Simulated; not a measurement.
Band-edge transport in monolayers: monolayer PtSe2 under several functionals (unnamed code without spin-orbit coupling). The PBE cell:

```cif
data_PtSe2
_chemical_formula_sum 'Pt1 Se2'
_space_group_name_H-M_alt 'P 1'
_space_group_IT_number 1
_cell_length_a 3.74798
_cell_length_b 3.74798
_cell_length_c 18.98202
_cell_angle_alpha 90.000
_cell_angle_beta 90.000
_cell_angle_gamma 120.000
loop_
_space_group_symop_operation_xyz
  'x, y, z'
loop_
_atom_site_label
_atom_site_type_symbol
_atom_site_fract_x
_atom_site_fract_y
_atom_site_fract_z
_atom_site_occupancy
Pt1 Pt 0.00000 0.00000 0.50000 1
Se1 Se 0.33333 0.66667 0.56891 1
Se2 Se 0.66667 0.33333 0.43109 1
```

| Functional | cell relaxed with | band gap | electron conductivity mass | hole conductivity mass |
|---|---|---|---|---|
| PBE | PBE | 1.38 eV | 0.33 mₑ | 1.69 mₑ |
| HSE06 | PBE | 1.94 eV | 0.31 mₑ | 1.64 mₑ |

For the band gap, PBE gives 1.38 eV and HSE06 1.94 eV: PBE lies 29 % below.

Masses are for dilute carriers at 300 K, harmonic means over directions unless an axis is named. The k-mesh was 12 × 12 for PBE and 6 × 6 for HSE06, and the band edges are interpolated between mesh points. On the mesh points alone the gap is 1.41 eV for PBE but 2.22 eV for HSE06, so the HSE06 gap and masses lean on the interpolation. Neither the small differences in mass nor the close agreement of the hole masses is established without a denser HSE06 mesh. Spin-orbit coupling is left out; it can change hole values strongly for elements this heavy.

Model free-standing layer, not matched to a measured one here: monolayer PtSe2.
